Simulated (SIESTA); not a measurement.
## Short convergence ladders for In (I4/mmm, 1 atom in the cell)

```
In
1.0
   -1.62987     1.62987     2.48243
    1.62987    -1.62987     2.48243
    1.62987     1.62987    -2.48243
In
1
Direct
  0.00000   0.00000   0.00000
```

Base method: GGA PBE, numerical atomic orbitals DZP, PseudoDojo PBE standard norm-conserving potentials (rewritten from UPF to PSML) run with SIESTA 5.4.2.

Base settings: XC.functional = GGA; XC.authors = PBE; potentials = PseudoDojo PBE standard; PAO.BasisSize = DZP; PAO.EnergyShift = 0.005 Ry; MeshCutoff = 300 Ry; kgrid.MonkhorstPack = 5 5 5; OccupationFunction = FD; ElectronicTemperature = 0.1 eV; MaxSCFIterations = 150.

**The real-space mesh cutoff**

The second cell is the first with its lattice scaled by 0.98.

The k-mesh stays at the base's, so the ladder's end is converged at best in this setting alone.

Only quantities that move along the ladder and can be compared are tabulated.

| MeshCutoff | free energy less the last step's (meV/atom) | energy of the compressed cell less the first (meV/atom) | pressure (GPa) |
|---|---|---|---|
| 135 Ry (173 Ry used) | -39.24 | 29.20 | 3.30 |
| 210 Ry (214 Ry used) | -23.73 | 55.87 | 3.10 |
| 255 Ry (260 Ry used) | -12.13 | 44.27 | 3.00 |
| 450 Ry (462 Ry used) | -1.44 | 43.14 | 2.88 |
| 600 Ry (633 Ry used) | 0.00 | 43.34 | 2.87 |

Coarsest tabulated MeshCutoff that holds the pressure within 0.1 GPa of the last step, with all finer ones: 450 Ry (462 Ry used); the tabulated step before is off by 0.13 GPa. The base's 300 Ry (335 Ry used), not tabulated here, gives 2.94 GPa and so holds it too.

Coarsest tabulated MeshCutoff that holds the energy of the compressed cell less the first within 0.5 meV/atom of the last step, with all finer ones: 450 Ry (462 Ry used); the tabulated step before is off by 0.93 meV/atom.

Coarsest tabulated MeshCutoff that holds the free energy within 5 meV/atom of the last step, with all finer ones: 450 Ry (462 Ry used); the tabulated step before is off by 12 meV/atom.

**The setting basis size**

Level: DFT, GGA PBE, numerical atomic orbitals (SZ to TZDP), PseudoDojo PBE standard norm-conserving potentials (rewritten from UPF to PSML).

Moved along: PAO.BasisSize.

The second cell is the first with its lattice scaled by 0.98.

The mesh stays at the base's, so the ladder's end is converged at best in this setting alone.

The sets are ordered by size and need not be nested.

Only quantities that move along the ladder and can be compared are tabulated.

```tsv
basis (functions)	energy of the compressed cell less the first (meV/atom)	pressure (GPa)
SZ (9)	78.57	6.34
DZ (13)	38.82	2.15
SZP (14)	57.35	4.22
DZP (18)	44.91	2.94
TZP (22)	40.60	2.79
TZDP (27)	30.27	1.96
```

Coarsest basis (functions) that holds the energy of the compressed cell less the first within 2 meV/atom: not settled: the last two steps still differ by 10 meV/atom, over half the tolerance, so the ladder does not show it.

Coarsest basis (functions) that holds the pressure within 0.5 GPa: not settled: the last two steps still differ by 0.82 GPa, over half the tolerance, so the ladder does not show it.

On the base run: the starting cell has typed, rounded lattice constants, without a prior relaxation at this level. Its lattice was rescaled by up to half a per cent. Values carry the incompleteness of an atom-centred basis. Without a gap this k-mesh is coarse (it stands for a supercell whose shortest vector is 16 Å).
